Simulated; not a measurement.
NH2 on the 1x1 (0001) surface of hcp Ti, one in a 2x2 cell, started at the site 'hollow Ti-Ti-Ti'

These are r2SCAN, at the PBE geometry (plane waves to 500 eV, PAW) values and carry that method's errors.

Model: 19-atom slab, 6.8 Å thick at the start under the adsorbate (thin: gaps and levels are the slab's own), 6x6x1 mesh, Fermi-Dirac 0.1 eV, dipole correction, single point; on the structure that PBE left under its start's symmetry; no spin, no spin-orbit, no U, no dispersion correction. At the end it is bonded to 3 Ti. In PBE it is, or lies within 0.03 eV of, the lowest of the starts that converged; the order may differ at this level.

| Property | Result |
|---|---|
| adsorption energy against NH3(g) − ½ H2(g) at the same level | -1.90 eV |
| work function of the top face | 3.31 eV |
| change of the work function | -1.21 eV |
| change of the step from the bottom to the top vacuum level, against the clean slab | -1.20 eV |
| height of the binding atom over the mean of the host atoms within 0.3 Å of the top one | 1.424 Å |
| nearest host atoms of the binding atom | Ti at 2.17 Å, Ti at 2.23 Å, Ti at 2.23 Å |
| cost | around 2.8 core-minutes (rough) |

A negative adsorption energy means that the adsorbate is more stable on the surface than in its reference.
